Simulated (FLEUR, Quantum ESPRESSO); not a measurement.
A FLEUR input for a self-consistent single point of CuAu (P1, 2 atoms in the cell) (DFT, PBE, all-electron FLAPW (FLEUR), scalar-relativistic valence):

Input of the input generator:

```
CuAu FLAPW
&input film=f /
2.7936860000 0.0000000000 0.0000000000
0.0000000000 2.7936860000 0.0000000000
0.0000000000 0.0000000000 3.5099780000
1.8897261246
1.0 1.0 1.0

2
29 0.4945140000 0.4953120000 0.5034670000
79 0.0054860000 0.0046880000 -0.0034670000

&comp jspins=1 /
&kpt div1=9 div2=9 div3=7 /
&end /
```

```xml
<?xml version="1.0" encoding="UTF-8" standalone="no"?>
<fleurInput fleurInputVersion="0.39">
   <comment>
      CuAu FLAPW                                                                                          
   </comment>
   <calculationSetup>
      <cutoffs Kmax="4.4" Gmax="13.2" GmaxXC="13.2" numbands="0"/>
      <scfLoop itmax="80" minDistance="0.00001" maxIterBroyd="99" imix="Anderson" alpha="0.05" precondParam="0.0" spinf="2.0"/>
      <coreElectrons ctail="T" frcor="F" kcrel="0" coretail_lmax="0"/>
      <xcFunctional name="pbe" relativisticCorrections="F"/>
      <magnetism jspins="1"/>
      <soc l_soc="F" theta="0.0" phi="0.0" spav="F"/>
      <expertModes spex="0" secvar="F"/>
      <geometryOptimization l_f="T" forcealpha="1.0" forcemix="BFGS" epsdisp="0.00001" epsforce="0.00001"/>
      <ldaU l_linMix="F" mixParam="0.05" spinf="1.0"/>
   </calculationSetup>
   <cell>
      <bzIntegration valenceElectrons="28.0" mode="hist" fermiSmearingEnergy="0.00367493">
         <kPointListSelection listName="default-1"/>
         <!-- k-points included here -->
         <xi:include xmlns:xi="http://www.w3.org/2001/XInclude" href="kpts.xml"> </xi:include>
      </bzIntegration>
      <!-- symmetry operations included here -->
      <xi:include xmlns:xi="http://www.w3.org/2001/XInclude" href="sym.xml"> </xi:include>
      <bulkLattice scale="1.0">
         <bravaisMatrix>
            <row-1>    5.2793014181292754     0.0000000000000000     0.0000000000000000</row-1>
            <row-2>    0.0000000000000000     5.2793014181292754     0.0000000000000000</row-2>
            <row-3>    0.0000000000000000     0.0000000000000000     6.6328971233712579</row-3>
         </bravaisMatrix>
      </bulkLattice>
   </cell>
   <atomSpecies>
      <species name="Copper (Cu)" element="Cu" atomicNumber="29">
         <mtSphere radius="2.29" gridPoints="807" logIncrement="0.015"/>
         <atomicCutoffs lmax="10" lnonsphr="8"/>
         <electronConfig flipSpins="F">
            <coreConfig>(1s1/2) (2s1/2) (2p1/2) (2p3/2) (3s1/2) (3p1/2) (3p3/2)</coreConfig>
            <valenceConfig>(4s1/2) (3d3/2) (3d5/2)</valenceConfig>
            <stateOccupation state="(4s1/2)" spinUp="0.5" spinDown="0.5"/>
         </electronConfig>
         <energyParameters s="4" p="4" d="3" f="4"/>
         <lo type="HELO" l="2" n="4" eDeriv="0"/>
      </species>
      <species name="Gold (Au)" element="Au" atomicNumber="79">
         <mtSphere radius="2.29" gridPoints="807" logIncrement="0.017"/>
         <atomicCutoffs lmax="10" lnonsphr="8"/>
         <electronConfig flipSpins="F">
            <coreConfig>(1s1/2) (2s1/2) (2p1/2) (2p3/2) (3s1/2) (3p1/2) (3p3/2) (4s1/2) (3d3/2) (3d5/2) (4p1/2) (4p3/2) (5s1/2) (4d3/2) (4d5/2) (4f5/2) (4f7/2)</coreConfig>
            <valenceConfig>(5p1/2) (5p3/2) (6s1/2) (5d3/2) (5d5/2)</valenceConfig>
            <stateOccupation state="(6s1/2)" spinUp="0.5" spinDown="0.5"/>
         </electronConfig>
         <energyParameters s="6" p="6" d="5" f="5"/>
         <lo type="SCLO" l="1" n="5" eDeriv="0"/>
         <lo type="HELO" l="2" n="6" eDeriv="0"/>
      </species>
   </atomSpecies>
   <atomGroups>
      <atomGroup species="Copper (Cu)">
         <relPos label="                   1">.4945140000 .4953120000 -.4965330000</relPos>
         <force calculate="T" relaxXYZ="TTT"/>
      </atomGroup>
      <atomGroup species="Gold (Au)">
         <relPos label="                   2">.0054860000 .0046880000 -.0034670000</relPos>
         <force calculate="T" relaxXYZ="TTT"/>
      </atomGroup>
   </atomGroups>
   <output dos="F" band="F" slice="F">
      <checks vchk="F" cdinf="F"/>
      <bandDOS minEnergy="-.5*Htr" maxEnergy="0.5*Htr" sigma="0.015" storeEVData="T"/>
      <vacuumDOS vacdos="F" integ="F" star="F" nstars="0" locx1="0.0" locy1="0.0" locx2="0.0" locy2="0.0" nstm="0" tworkf="0.0"/>
      <unfoldingBand unfoldBand="F" supercellX="1" supercellY="1" supercellZ="1"/>
      <plotting iplot="0" polar="F">
         <plot TwoD="T" vec1="  1.0  0.0  0.0" vec2="  0.0  1.0  0.0" vec3="  0.0  0.0  1.0" zero="  0.0  0.0  0.0" file="plot"/>
      </plotting>
      <chargeDensitySlicing numkpt="0" minEigenval="0.0" maxEigenval="0.0" nnne="0" pallst="F"/>
      <specialOutput eonly="F"/>
      <magneticCircularDichroism mcd="F" energyLo="-10.0" energyUp="0.0"/>
   </output>
  <!-- We include the file relax.xml here to enable relaxations (see documentation) -->
  <xi:include xmlns:xi="http://www.w3.org/2001/XInclude" href="relax.xml"> <xi:fallback/> </xi:include>
</fleurInput>
```

Task: Write the same calculation as an input for Quantum ESPRESSO.

Result: This is the input that was run; spellings and numerical settings could be chosen otherwise.

```fortran
&CONTROL
   calculation = 'scf'
   prefix = 'pwscf'
   outdir = './tmp'
   pseudo_dir = './'
   tprnfor = .true.
   tstress = .true.
/
&SYSTEM
   ibrav = 0
   nat = 2
   ntyp = 2
   ecutwfc = 50
   ecutrho = 400
   occupations = 'smearing'
   smearing = 'fd'
   degauss = 0.0073499
/
&ELECTRONS
   conv_thr = 1e-10
/
ATOMIC_SPECIES
Cu    63.5460  cu_pbe_v1.2.uspp.F.UPF
Au   196.9666  au_pbe_v1.uspp.F.UPF
CELL_PARAMETERS {angstrom}
   2.7936860000     0.0000000000     0.0000000000
   0.0000000000     2.7936860000     0.0000000000
   0.0000000000     0.0000000000     3.5099780000
ATOMIC_POSITIONS {crystal}
Cu    0.4945140000    0.4953120000    0.5034670000
Au    0.0054860000    0.0046880000   -0.0034670000
K_POINTS {automatic}
9 9 7  0 0 0
```

Basis, cutoffs, solver keys and any potentials are the target program's own. This input uses DFT, PBE, plane waves, GBRV 1.5 ultrasoft (PBE) pseudopotentials.

The starting cell comes from a database of computed structures (which also holds hypothetical and non-ambient phases and stackings), without a prior relaxation at this level. Its atoms were displaced at random from the sites of space group no. 123. For this run, on top of that: lattice scaled by 0.98.
